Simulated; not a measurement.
Start of a relaxation of a bare Fe wire along [100], 21 atoms a period:

```yaml
crystal:
  lattice:
    - [19.50000, 0.00000, 0.00000]
    - [0.00000, 19.50000, 0.00000]
    - [0.00000, 0.00000, 2.83000]
  atoms:
    - { symbol: Fe, position: [0.28231, 0.42744, 0.50000], spin: 2.7 }
    - { symbol: Fe, position: [0.28231, 0.57256, 0.50000], spin: 2.7 }
    - { symbol: Fe, position: [0.35487, 0.35487, 0.00000], spin: 2.7 }
    - { symbol: Fe, position: [0.35487, 0.50000, 0.00000], spin: 2.7 }
    - { symbol: Fe, position: [0.35487, 0.64513, 0.00000], spin: 2.7 }
    - { symbol: Fe, position: [0.42744, 0.28231, 0.50000], spin: 2.7 }
    - { symbol: Fe, position: [0.42744, 0.42744, 0.50000], spin: 2.7 }
    - { symbol: Fe, position: [0.42744, 0.57256, 0.50000], spin: 2.7 }
    - { symbol: Fe, position: [0.42744, 0.71769, 0.50000], spin: 2.7 }
    - { symbol: Fe, position: [0.50000, 0.35487, 0.00000], spin: 2.7 }
    - { symbol: Fe, position: [0.50000, 0.50000, 0.00000], spin: 2.7 }
    - { symbol: Fe, position: [0.50000, 0.64513, 0.00000], spin: 2.7 }
    - { symbol: Fe, position: [0.57256, 0.28231, 0.50000], spin: 2.7 }
    - { symbol: Fe, position: [0.57256, 0.42744, 0.50000], spin: 2.7 }
    - { symbol: Fe, position: [0.57256, 0.57256, 0.50000], spin: 2.7 }
    - { symbol: Fe, position: [0.57256, 0.71769, 0.50000], spin: 2.7 }
    - { symbol: Fe, position: [0.64513, 0.35487, 0.00000], spin: 2.7 }
    - { symbol: Fe, position: [0.64513, 0.50000, 0.00000], spin: 2.7 }
    - { symbol: Fe, position: [0.64513, 0.64513, 0.00000], spin: 2.7 }
    - { symbol: Fe, position: [0.71769, 0.42744, 0.50000], spin: 2.7 }
    - { symbol: Fe, position: [0.71769, 0.57256, 0.50000], spin: 2.7 }
```

The numbers are results of PBE (plane waves to 420 eV, PAW), not measurements. Mesh 1×1×22. Collinear spin, started with parallel moments. One-dimensional cell, images about 11 Å apart. An idealised model, cut from the bulk lattice. No Hubbard term is applied. Fermi–Dirac width 0.05 eV. Atoms and the period are free.

Question: What does it relax into, and how much energy is released?

Answer: The free energy falls by 0.258 eV a period.

```yaml
crystal:
  lattice:
    - [19.50000, 0.00000, 0.00000]
    - [0.00000, 19.50000, 0.00000]
    - [0.00000, 0.00000, 2.71855]
  atoms:
    - { symbol: Fe, position: [0.27948, 0.42970, 0.50000] }
    - { symbol: Fe, position: [0.27948, 0.57030, 0.50000] }
    - { symbol: Fe, position: [0.35268, 0.35268, 0.00000] }
    - { symbol: Fe, position: [0.35251, 0.50000, 0.00000] }
    - { symbol: Fe, position: [0.35268, 0.64732, 0.00000] }
    - { symbol: Fe, position: [0.42970, 0.27948, 0.50000] }
    - { symbol: Fe, position: [0.42623, 0.42623, 0.50000] }
    - { symbol: Fe, position: [0.42623, 0.57377, 0.50000] }
    - { symbol: Fe, position: [0.42970, 0.72052, 0.50000] }
    - { symbol: Fe, position: [0.50000, 0.35251, 0.00000] }
    - { symbol: Fe, position: [0.50000, 0.50000, 0.00000] }
    - { symbol: Fe, position: [0.50000, 0.64749, 0.00000] }
    - { symbol: Fe, position: [0.57030, 0.27948, 0.50000] }
    - { symbol: Fe, position: [0.57377, 0.42623, 0.50000] }
    - { symbol: Fe, position: [0.57377, 0.57377, 0.50000] }
    - { symbol: Fe, position: [0.57030, 0.72052, 0.50000] }
    - { symbol: Fe, position: [0.64732, 0.35268, 0.00000] }
    - { symbol: Fe, position: [0.64749, 0.50000, 0.00000] }
    - { symbol: Fe, position: [0.64732, 0.64732, 0.00000] }
    - { symbol: Fe, position: [0.72052, 0.42970, 0.50000] }
    - { symbol: Fe, position: [0.72052, 0.57030, 0.50000] }
```
